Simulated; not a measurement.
## BN: response to strain

Consider BN (space group P6_3/mmc, No. 194; a = 2.500 Å, c = 6.412 Å; layered, stacked along the Cartesian z axis). Axes: x lies along a and z along c of the hexagonal cell.

Strains are applied to the cell and any free atomic positions relax.

Method: Kohn–Sham DFT with the PBEsol-D3(BJ) functional, run with PAW and 420 eV plane waves, no spin-orbit coupling.

Notes on the quantities. energy relative to the base: free energy F.

```csv
case,largest internal atomic displacement,volume per atom,energy relative to the base,band gap
base,–,8.68 Å³,0 meV/atom,4.08 eV
uniaxial strain ε_xx = −3.00 %,0.030 Å,8.42 Å³,+23 meV/atom,4.02 eV
uniaxial strain ε_xx = −2.40 %,0.024 Å,8.47 Å³,+15 meV/atom,4.03 eV
uniaxial strain ε_xx = −1.80 %,0.018 Å,8.52 Å³,+8.3 meV/atom,4.05 eV
uniaxial strain ε_xx = −1.20 %,0.011 Å,8.58 Å³,+3.6 meV/atom,4.06 eV
uniaxial strain ε_xx = −0.60 %,–,8.63 Å³,+0.9 meV/atom,4.07 eV
```

No phonon test of stability was made.
